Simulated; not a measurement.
Substrate model: beta-cristobalite SiO2(100) with geminal silanols, 2x2 cell, lowest Si atoms H-capped and held; cell 10.3 x 10.3 Å; in-plane lattice constant set by hand; about 5 Å thick over the host's atoms, 20 atoms held. These are PBE-D3(BJ) (plane waves to 420 eV, PAW) values and carry that method's errors. k mesh 1 x 1 x 1. The slab states were run without spin polarisation. Slab thickness, cell and mesh are as stated and are not converged limits. Each barrier is the saddle point's height over the relaxed start (climbing-image NEB, finished by a saddle search where needed); no vibrational corrections are included. A partial Hessian shows a single imaginary mode at the top, within the atoms moved. The ends were relaxed from one prepared geometry each.

Consider this step: BH3 exchanges a ligand with a surface O-H group and H2 forms.

Start:

| atom | x (Å) | y (Å) | z (Å) |
|---|---|---|---|
| Si(1) | 0.112 | 5.500 | 5.739 |
| Si(3) | 5.268 | 5.560 | 5.700 |
| O(15) | 0.550 | 6.801 | 4.862 |
| O(18) | 4.870 | 4.258 | 4.821 |
| H(37) | 1.700 | 9.371 | 6.855 |
| O(40) | 1.496 | 5.091 | 6.584 |
| H(41) | 1.327 | 4.692 | 7.452 |
| O(50) | 3.917 | 5.945 | 6.603 |
| H(51) | 2.998 | 5.532 | 6.480 |
| B(a0) | 3.805 | 7.315 | 7.494 |
| H(a1) | 2.995 | 8.004 | 6.892 |
| H(a2) | 4.931 | 7.781 | 7.472 |
| H(a3) | 3.438 | 6.959 | 8.590 |

End:

```
atom   x (Å)  y (Å)  z (Å)
-----  -----  -----  -----
Si(1)  0.212  5.467  5.781
Si(3)  5.399  5.513  5.680
O(15)  0.609  6.719  4.781
O(18)  4.845  4.313  4.746
H(37)  1.242  9.907  7.508
O(40)  1.471  5.068  6.721
H(41)  2.405  5.192  6.487
O(50)  4.226  5.736  6.834
H(51)  2.481  7.775  6.282
B(a0)  4.178  6.737  7.766
H(a1)  2.962  8.353  6.274
H(a2)  5.053  7.572  7.788
H(a3)  3.282  6.725  8.561
```

Question: Give the geometry at the top of the path.

Answer: 
```csv
atom,x (Å),y (Å),z (Å)
Si(1),-0.06,5.53,5.68
Si(3),5.17,5.59,5.75
O(15),0.54,6.76,4.82
O(18),4.87,4.28,4.80
H(37),1.66,9.29,6.87
O(40),1.32,5.22,6.74
H(41),1.74,4.34,6.71
O(50),3.85,5.88,6.61
H(51),2.09,5.91,6.78
B(a0),3.55,7.16,7.43
H(a1),2.38,7.50,7.09
H(a2),4.30,8.08,7.15
H(a3),3.55,6.89,8.62
```
It lies 0.87 eV over the start.

Here BH3 is the monomer. The cristobalite slab is an idealised model of a hydroxylated silica surface, not a relaxed bulk phase.
